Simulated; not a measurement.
Base system: PtS$_{2}$ in the CdI2 type structure (space group P-3m1, No. 164; layered, stacked along the Cartesian z axis).

```cif
data_PtS2
_chemical_formula_sum 'Pt1 S2'
_space_group_name_H-M_alt 'P 1'
_space_group_IT_number 1
_cell_length_a 3.58364
_cell_length_b 3.58364
_cell_length_c 4.65679
_cell_angle_alpha 90.000
_cell_angle_beta 90.000
_cell_angle_gamma 120.000
loop_
_space_group_symop_operation_xyz
  'x, y, z'
loop_
_atom_site_label
_atom_site_type_symbol
_atom_site_fract_x
_atom_site_fract_y
_atom_site_fract_z
_atom_site_occupancy
Pt1 Pt 0.00000 0.00000 0.00000 1
S1 S 0.66667 0.33333 0.25897 1
S2 S 0.33333 0.66667 0.74103 1
```

All numbers come from PBE-D3(BJ) (PAW, scalar-relativistic without spin-orbit coupling).

Before the change:

The pressure is 0.0 GPa and the band gap is zero.

Now apply this change: an isotropic linear strain of −1.50 %; the atoms relax in the strained cell.

Task: How does this affect the largest internal atomic displacement?

Result: The largest internal atomic displacement amounts to 0.040 Å.

Task: Estimate the effect on the pressure.

Result: The pressure (mean of the normal stresses, compression positive) goes from zero to 4.2 GPa.

Task: How does this affect the energy relative to the base?

Result: The energy rises by 9.7 meV/atom.

Task: How does this affect the band gap?

Result: The band gap stays zero.

With Pt present, leaving out spin-orbit coupling can change the band edges. No phonon test of stability was made. The final runs are not spin-polarised. The zero or small gap of PtS2 can change with the level of theory.
